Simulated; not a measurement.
# Several settings converged on a (001) slab of TiSe2 (cut from a parent of space group no. 164; 6 atoms in the cell)

```
CELL_PARAMETERS angstrom
      3.52938     0.00000     0.00000
     -1.76469     3.05653     0.00000
      0.00000     0.00000    23.04791
ATOMIC_POSITIONS crystal
  Ti 0.00000 0.00000 0.37001
  Se 0.33333 0.66667 0.43630
  Se 0.66667 0.33333 0.30372
  Ti 0.00000 0.00000 0.62999
  Se 0.33333 0.66667 0.69629
  Se 0.66667 0.33333 0.56369
```

Base method: PBE (plane waves, PAW).

Base settings: basis.ecutwfc = 30.9 Ry; kpoints.mp_grid.grid = 10 10 1; hamiltonian.xc = pbe; hamiltonian.pseudopotentials = {kind: paw} (the program's default PAW files); scf.occupations.method = fermi_dirac; scf.occupations.width = 0.0073 Ry.

The count of work is k-points × plane waves × bands × iterations; it is no time. Core times come from one kind of shared machine, to one figure; runs under 30 s give none.

**The vacuum**

The mesh stays at the base's, so the ladder's end is converged at best in this setting alone.

Only quantities that move along the ladder and can be compared are tabulated.

| vacuum between outermost atoms (Å) | free energy less the last step's (meV/atom) | largest difference of a force vector from the last step's (eV/Å) | count of work / last |
|---|---|---|---|
| 3.0 | 3.48 | 0.145 | 0.26 |
| 4.0 | 0.76 | 0.015 | 0.33 |
| 5.0 | 0.42 | 0.004 | 0.36 |
| 6.0 | 0.25 | 0.003 | 0.39 |
| 7.0 | 0.13 | 0.001 | 0.41 |
| 8.0 | 0.05 | 0.001 | 0.43 |
| 10.0 | 0.01 | 0.000 | 0.49 |
| 12.0 | 0.00 | 0.000 | 0.54 |
| 14.0 | 0.00 | 0.000 | 0.59 |
| 17.0 | 0.00 | 0.000 | 0.67 |
| 20.0 | 0.00 | 0.000 | 0.74 |
| 25.0 | 0.00 | 0.000 | 0.87 |
| 30.0 | 0.00 | 0.000 | 1.0 |

Smallest vacuum between outermost atoms (Å) that holds the free energy within 0.5 meV/atom of the last step, with all finer ones: 5.0, at 0.36 of the last step's count of work; the step before is off by 0.76 meV/atom.

Smallest vacuum between outermost atoms (Å) that holds the forces within 0.02 eV/Å of the last step, with all finer ones: 4.0, at 0.33 of the last step's count of work; the step before is off by 0.14 eV/Å.

**The plane-wave cutoff**

The mesh stays at the base's, so the ladder's end is converged at best in this setting alone.

Only quantities that move along the ladder and can be compared are tabulated.

| basis.ecutwfc | free energy less the last step's (meV/atom) | largest difference of a force vector from the last step's (eV/Å) | count of work / last |
|---|---|---|---|
| 15.4 Ry | 2750.28 | 0.023 | 0.17 |
| 18.4 Ry | 594.11 | 0.071 | 0.21 |
| 21.7 Ry | 81.70 | 0.007 | 0.23 |
| 26.1 Ry | 3.57 | 0.003 | 0.28 |
| 30.9 Ry | 0.96 | 0.001 | 0.35 |
| 37.1 Ry | 0.39 | 0.001 | 0.47 |
| 46.3 Ry | 0.12 | 0.000 | 0.65 |
| 61.7 Ry | 0.00 | 0.000 | 1.0 |

Coarsest basis.ecutwfc that holds the forces within 0.005 eV/Å of the last step, with all finer ones: 26.1 Ry, at 0.28 of the last step's count of work; the step before is off by 0.007 eV/Å.

Coarsest basis.ecutwfc that holds the free energy within 5 meV/atom of the last step, with all finer ones: 26.1 Ry, at 0.28 of the last step's count of work; the step before is off by 82 meV/atom.

**The depth of the relaxed slab**

On a (001) slab of TiSe2 (cut from a parent of space group no. 164; 3 atoms in the cell), and deeper slabs.

In this ladder: relax = atoms; relax.f_tol = 0.02 eV/Å.

Surface energy = (E_slab − N e_bulk)/2A, with e_bulk from the bulk crystal on its finest mesh (473 k-points); errors per atom of slab and bulk, whose meshes differ, grow with N.

The mesh stays at the base's, so the ladder's end is converged at best in this setting alone.

Only quantities that move along the ladder and can be compared are tabulated.

| atoms | surface energy (J/m²) | relaxation steps | core time / last (rough) |
|---|---|---|---|
| 3 | -0.018 | 4 | – |
| 9 | -0.074 | 7 | 0.3 |
| 12 | -0.102 | 9 | 0.6 |
| 15 | -0.130 | 9 | 1 |

State of the surface energy at the end of the ladder: still drifting one way, by 0.056 J/m² over the last two steps, so the last step is no safe reference. A fall that goes on evenly with each added layer is the mark of a mismatch per atom between the slabs and the bulk reference. The negative sign can't be trusted either: carried back evenly to no layers at all, the values turn positive, so none of the rows is a usable surface energy. Apart from that, PBE lacks the dispersion that binds the layers, and in the vacuum ladder the energy rises as the gap closes to 3 Å, about the gap between the layers inside the slab. Neither means that real TiSe2 gains energy by cleaving.

On the base run: the starting cell has typed, rounded lattice constants, without a prior relaxation at this level. The slab is cut from that crystal, and its faces are unrelaxed. Its lattice was rescaled by up to half a per cent. Spin polarisation is off, so a magnetic state, if there is one, cannot be reached.

Keys are those of the program.
